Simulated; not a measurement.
Step 11 of a relaxation of a melt-quenched model of amorphous alumina (Al52O78). It is a model cell: composition and starting density were chosen by hand, and all elements were melted together.

```xyz
130
Lattice="11.4943 0.2603 -0.1325 0.2603 10.8408 -0.1390 -0.1325 -0.1390 11.8559" Properties=species:S:1:pos:R:3 pbc="T T T"
Al     0.9258     0.8428     9.6696
Al     2.8588     6.2377     5.4430
Al     4.1372     0.4354     1.9199
Al     4.4342     6.6465    10.9667
Al     6.7066     5.1607    10.6260
Al     7.9282     7.6855     3.4907
Al     3.6360     9.1231     5.8712
Al     5.2095     3.6613     0.7598
Al     6.1411     9.8964     4.4120
Al    11.3610     7.8338     7.7316
Al     5.7868     8.7482     1.2780
Al    10.2730     5.5348     2.9950
Al     4.1256     9.6006    11.0215
Al     1.0359     9.0719     5.1044
Al     4.6946     1.3767    11.0885
Al     7.3652     3.5926     5.7410
Al     1.3702    10.4425     0.6062
Al     8.1514     6.6243     6.6913
Al     5.8088     6.8347     4.8174
Al    -0.0772     2.4378    11.5331
Al     6.3341     7.7190     8.4775
Al     1.2718     3.5017     7.5625
Al     3.2170     4.7622     2.6426
Al    10.7467     0.5522     3.2284
Al     8.2412    10.2252     2.1265
Al     7.2938     9.9169    10.4720
Al     2.4483     5.8812     8.5390
Al     7.2975     1.6438     0.7873
Al     7.4577     0.7531     6.7988
Al    10.5918    10.5382     6.2772
Al     0.6277     4.8702     0.7144
Al     1.0767     3.8146     4.8878
Al     8.4999     7.5261     0.2841
Al    10.2364     2.1993     8.0413
Al     5.0818    10.6993     8.1304
Al    10.6285     8.4196     2.3625
Al     1.8411     0.9717     6.9262
Al     9.1841     7.4507     9.3889
Al     9.3564     0.3354    11.3558
Al     7.4995     1.9428     9.4841
Al    11.3519     8.1936    11.3156
Al     1.5809     2.1183     2.4138
Al     8.2773     2.1618     3.7509
Al     7.0369     4.7331     2.5492
Al     1.5887     7.1992     2.3626
Al     4.7340     2.4794     7.4563
Al     2.7262     4.2574    11.1525
Al    11.2399     5.2575     9.9630
Al    10.2500     5.0114     6.2673
Al     4.8397     5.1615     6.9535
Al     8.6689     3.9697    12.0937
Al     2.6847     8.7623     8.6973
O      9.6681     5.7983     9.4049
O      7.8450     1.9069     5.4673
O      4.9088     4.2997     2.3779
O      8.1616     8.2773    10.6272
O     10.8536     4.7642     4.5370
O      7.0345     3.5222     1.0697
O      2.5263     4.9892     0.9790
O      6.4287     1.4549    10.8785
O      8.9422    10.3884     6.6221
O      1.0663     3.7459    10.8614
O      7.3719     3.7356     3.9489
O      3.6439     8.2017    10.1080
O      3.8402     2.8870    11.3341
O      3.7641     3.9205     7.8634
O      8.9551     4.7842     2.0740
O      5.9358     6.6160     9.8364
O     11.2413     0.9454     7.2695
O      7.5318     7.3254     5.1986
O      2.3498    10.3666     5.6656
O      5.2185     5.0107    11.5866
O      0.6674     0.4962     2.2946
O      3.5490     6.3691     7.2619
O     10.8705     3.6787     7.2335
O      1.9832     3.6470     3.4116
O      0.5404     3.0866     1.3601
O      8.4749     2.1028     7.9812
O      0.9623     4.9159     8.6349
O      1.2920     8.4473     0.9619
O     11.5135     9.0190     6.4550
O      8.0396     5.8691    -0.0387
O     10.1475     7.9589     0.6869
O      7.5560     8.3616     1.5764
O      4.0662     9.2031     7.5839
O     10.7436     8.2793     9.4110
O      3.7209     1.0419     7.2945
O      1.0672     0.9696    11.4871
O      3.3314    10.3851     0.5587
O      4.6568     7.6274     0.6604
O      9.9932    10.0686     2.3874
O      9.9621     2.0608     3.4693
O      8.4583     4.8808     6.2743
O      4.5773     5.6098     5.1476
O      3.1469     5.6486    10.1575
O      8.5874    11.0654     9.7589
O      1.6546     5.0468     5.9886
O      5.9439     9.7596    -0.2278
O     11.3385    10.6748     4.6403
O      3.1340     1.4805     2.7535
O     10.1983     6.6949     6.8158
O      0.2265     5.8749     2.1856
O      9.6081     7.2223     3.2636
O      7.5698     3.6732    10.2108
O      6.6088     6.4227     3.1449
O      2.7400     6.3081     3.3858
O      1.6294     2.0099     8.5084
O      7.7135     9.4751     3.7184
O      5.0452     8.5163     4.8770
O     10.7889     2.0007     9.7787
O     10.3513     4.2787    11.4858
O     11.0864    10.1366    11.4543
O      1.7523    10.1590     9.0006
O      5.2630     1.5400     1.0292
O      9.1022     2.1576     0.2074
O      8.0829     7.7135     8.0731
O      6.1943     6.4113     7.1402
O      2.4127     7.9338     5.4353
O      4.0495     0.1689    10.0106
O      5.8344     3.6197     6.5740
O      8.2920    10.6872     0.3381
O      6.0577     1.3907     8.2463
O      1.5661     7.4417     8.3835
O      7.4882     1.1095     2.5641
O      1.4945     2.4923     5.9941
O      0.3698     6.1785    11.3052
O      5.3866     9.9923     2.5991
O      6.2754     9.4854     8.9331
O      6.2082    10.7887     5.9105
O      0.6336     8.2242     3.4896
```

Level of theory: PBE, scalar-relativistic without spin-orbit coupling (plane waves to 420 eV, PAW). Sampling: the zone centre alone; Fermi-Dirac width 0.02 eV; no spin polarisation.

Q: Give the forces on the atoms.

A: 
```csv
atom,Fx,Fy,Fz
Al1,0.04,0.05,-0.01
Al2,0.10,0.13,-0.09
Al3,0.08,-0.03,-0.09
Al4,-0.06,-0.01,-0.22
Al5,0.15,0.00,-0.25
Al6,-0.09,-0.05,0.05
Al7,-0.01,0.03,0.11
Al8,-0.02,0.03,0.06
Al9,0.10,0.00,-0.03
Al10,0.02,-0.04,-0.04
Al11,-0.03,0.01,0.01
Al12,0.00,0.11,-0.02
Al13,0.01,-0.13,0.05
Al14,0.00,0.05,-0.06
Al15,-0.04,0.08,0.10
Al16,-0.08,-0.05,0.03
Al17,0.00,-0.12,-0.03
Al18,0.12,0.15,0.07
Al19,0.12,0.05,0.19
Al20,-0.10,0.15,0.06
Al21,0.05,-0.05,0.00
Al22,0.10,0.02,0.06
Al23,0.12,0.02,0.05
Al24,-0.13,0.01,0.11
Al25,0.00,0.16,0.03
Al26,-0.06,-0.01,0.01
Al27,-0.05,0.07,0.03
Al28,-0.03,0.03,-0.03
Al29,-0.05,0.00,-0.06
Al30,-0.03,-0.07,-0.12
Al31,-0.05,0.07,0.04
Al32,0.03,0.07,-0.12
Al33,-0.03,-0.07,-0.11
Al34,-0.10,0.02,0.04
Al35,-0.07,-0.04,-0.12
Al36,0.15,-0.05,0.10
Al37,0.18,-0.26,-0.02
Al38,-0.05,-0.04,-0.03
Al39,0.27,0.20,-0.11
Al40,-0.06,0.08,0.12
Al41,0.04,0.10,0.03
Al42,0.05,0.00,-0.01
Al43,-0.05,-0.01,0.02
Al44,-0.14,0.09,-0.02
Al45,-0.13,0.06,-0.01
Al46,-0.06,0.02,-0.02
Al47,0.35,-0.13,-0.18
Al48,-0.21,-0.07,-0.04
Al49,-0.03,0.03,-0.01
Al50,0.06,-0.10,0.03
Al51,0.02,-0.11,-0.09
Al52,0.08,0.02,-0.03
O53,0.09,-0.03,-0.02
O54,0.05,0.05,0.07
O55,-0.02,-0.01,-0.17
O56,-0.04,0.02,0.10
O57,0.10,-0.05,0.08
O58,-0.06,0.00,0.08
O59,-0.04,0.02,-0.08
O60,-0.03,-0.04,0.08
O61,0.04,-0.01,0.01
O62,0.05,-0.02,0.07
O63,0.01,-0.04,0.10
O64,-0.06,0.08,-0.04
O65,0.03,0.23,0.07
O66,-0.13,-0.16,0.13
O67,0.03,-0.02,0.12
O68,0.00,-0.02,-0.02
O69,0.00,0.03,0.07
O70,0.00,-0.01,0.09
O71,-0.01,0.05,0.05
O72,-0.03,-0.16,0.09
O73,0.05,0.02,-0.04
O74,0.04,0.06,0.02
O75,0.03,0.07,-0.06
O76,-0.11,-0.05,0.11
O77,0.03,-0.09,0.10
O78,0.09,0.00,-0.14
O79,0.05,0.03,-0.04
O80,-0.03,-0.02,0.00
O81,-0.01,0.06,0.00
O82,-0.05,0.09,-0.09
O83,0.03,-0.03,-0.09
O84,0.00,0.03,-0.05
O85,0.02,0.00,-0.01
O86,0.04,0.03,0.04
O87,-0.07,0.00,-0.01
O88,-0.05,0.05,-0.09
O89,-0.02,-0.01,-0.04
O90,-0.03,0.08,0.11
O91,0.03,0.08,0.04
O92,0.11,-0.05,0.00
O93,0.01,-0.05,0.00
O94,-0.08,0.10,-0.14
O95,0.06,-0.12,0.12
O96,0.00,-0.12,0.16
O97,-0.17,-0.09,-0.04
O98,0.08,-0.02,0.04
O99,-0.03,0.01,0.01
O100,-0.20,0.10,0.10
O101,0.01,-0.03,0.00
O102,-0.07,-0.04,0.04
O103,0.03,-0.06,-0.02
O104,-0.10,0.18,0.03
O105,-0.02,-0.04,0.04
O106,0.11,-0.03,0.07
O107,-0.04,0.07,-0.01
O108,-0.11,0.02,0.05
O109,0.06,0.00,0.05
O110,-0.10,-0.23,-0.17
O111,0.08,-0.09,0.06
O112,0.01,-0.05,0.02
O113,0.01,-0.04,0.06
O114,0.03,0.01,-0.05
O115,0.10,-0.09,0.02
O116,-0.21,-0.13,-0.17
O117,0.00,0.17,-0.07
O118,-0.01,-0.03,-0.02
O119,-0.08,0.06,0.06
O120,0.13,0.04,-0.01
O121,-0.28,-0.11,-0.05
O122,0.03,0.03,-0.03
O123,0.03,-0.08,0.04
O124,-0.04,-0.03,-0.04
O125,-0.06,0.05,-0.03
O126,0.07,0.00,0.02
O127,0.01,0.00,-0.04
O128,0.02,-0.05,-0.05
O129,0.07,-0.01,-0.08
O130,0.02,-0.01,-0.03
```
(forces in eV/Å)
